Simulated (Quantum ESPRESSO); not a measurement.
Input and output of a self-consistent single point for PbSe (Fm-3m, 2 atoms in the cell) (Quantum ESPRESSO).

Method: PBE, PSlibrary ultrasoft (PBE) pseudopotentials (plane waves; Quantum ESPRESSO 7.5).

The change in words: lattice scaled by 1.03; ecutwfc: 55 Ry → 33 Ry; ecutrho: 330 Ry → 198 Ry. Reference geometry:
```
PbSe
1.0
    0.00000     3.06270     3.06270
    3.06270     0.00000     3.06270
    3.06270     3.06270     0.00000
Pb Se
1 1
Cartesian
  0.00000   0.00000   0.00000
  3.06270   3.06270   3.06270
```

Reference input (self-consistent single point, DFT, PBE, plane waves, PSlibrary ultrasoft (PBE) pseudopotentials): ecutwfc = 55 Ry; ecutrho = 330 Ry; occupations = smearing; smearing = gauss; degauss = 0.000734986 Ry; potentials = {Pb: Pb.pbe-dn-rrkjus_psl.1.0.0.UPF, Se: Se.pbe-n-rrkjus_psl.1.0.0.UPF}; K_POINTS = automatic 6 6 6 0 0 0; conv_thr = 1e-09 Ry; mixing_beta = 0.7. This run's input differs from it in these lines:

```diff
@@ -12,4 +12,4 @@
  ntyp = 2
- ecutwfc = 55
- ecutrho = 330
+ ecutwfc = 33
+ ecutrho = 198
  occupations = 'smearing'
@@ -31,5 +31,5 @@
 CELL_PARAMETERS bohr
-   0.000000000     5.787660422     5.787660422
-   5.787660422     0.000000000     5.787660422
-   5.787660422     5.787660422     0.000000000
+   0.000000000     5.961290349     5.961290349
+   5.961290349     0.000000000     5.961290349
+   5.961290349     5.961290349     0.000000000
```

Output (repeated stretches shortened):

```
     Self-consistent Calculation

     iteration #  1     ecut=    33.00 Ry     beta= 0.70

     Threshold (ethr) on eigenvalues was too large:
     Diagonalizing with lowered threshold

     total energy              =    -156.09473477 Ry
     estimated scf accuracy    <       0.10147234 Ry

     iteration #  2     ecut=    33.00 Ry     beta= 0.70

     total energy              =    -156.11908908 Ry
     estimated scf accuracy    <       0.08571789 Ry

     iteration #  3     ecut=    33.00 Ry     beta= 0.70

     total energy              =    -156.13762847 Ry
     estimated scf accuracy    <       0.00071897 Ry

   [... 4 blocks of this kind left out ...]

     iteration #  8     ecut=    33.00 Ry     beta= 0.70

     total energy              =    -156.13778858 Ry
     estimated scf accuracy    <          1.1E-09 Ry

     iteration #  9     ecut=    33.00 Ry     beta= 0.70
     End of self-consistent calculation

     the Fermi energy is     7.0778 ev

!    total energy              =    -156.13778858 Ry
     estimated scf accuracy    <          7.1E-11 Ry
     smearing contrib. (-TS)   =      -0.00000000 Ry
     internal energy E=F+TS    =    -156.13778858 Ry

     convergence has been achieved in   9 iterations

     Forces acting on atoms (cartesian axes, Ry/au):

     atom    1 type  1   force =     0.00000000    0.00000000    0.00000000
     atom    2 type  2   force =    -0.00000000   -0.00000000    0.00000000

     Total force =     0.000000     Total SCF correction =     0.000000

          total   stress  (Ry/bohr**3)                   (kbar)     P=     -506.36
  -0.00344214   0.00000000   0.00000000         -506.36        0.00        0.00
   0.00000000  -0.00344214  -0.00000000            0.00     -506.36       -0.00
   0.00000000   0.00000000  -0.00344214            0.00        0.00     -506.36

   JOB DONE.
```

The run converged in 9 iterations. Against the reference run the free energy rises by 1.33 eV/atom, the pressure goes from 1.68 to -50.64 GPa and the gap on the mesh goes from 0.298 to 0.552 eV. Most of the rise in energy and of the negative pressure comes from the cutoff of 33 Ry, which is too low for these potentials (incomplete basis and Pulay stress), and not from the stretched lattice.

The starting cell comes from a database of computed structures (which also holds hypothetical and non-ambient phases and stackings), without a prior relaxation at this level. Its lattice was rescaled by a random factor within 2.5 % of one. For this run, on top of that: lattice scaled by 1.03. Spin-orbit coupling is off.
